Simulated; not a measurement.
Cells marked so need not be the phases stable at ambient conditions, and some may be hypothetical.

No gap correction and no spin-orbit coupling; mid-gap values are interpolated between computed energies.

A. Tl2SnF6 (P-3m1, not sure to be the ambient phase, 9 atoms a cell, 18.9 Å³ an atom, -4 GPa at this level), along the normal of (100)
B. KSbO$_{3}$ (R-3, not sure to be the ambient phase, 10 atoms a cell, 15.4 Å³ an atom), along the normal of (110)
C. Zr$_{2}$SN$_{2}$ (P-3m1, not sure to be the ambient phase, 5 atoms a cell, 14.6 Å³ an atom), along the normal of (110)

Problem. Order them by mid-gap decay constant of the slowest evanescent state (lowest first) at the level r2SCAN run with an electronic-structure code.

Solution. C (0.19 1/Å), B (0.32 1/Å), A (0.40 1/Å)
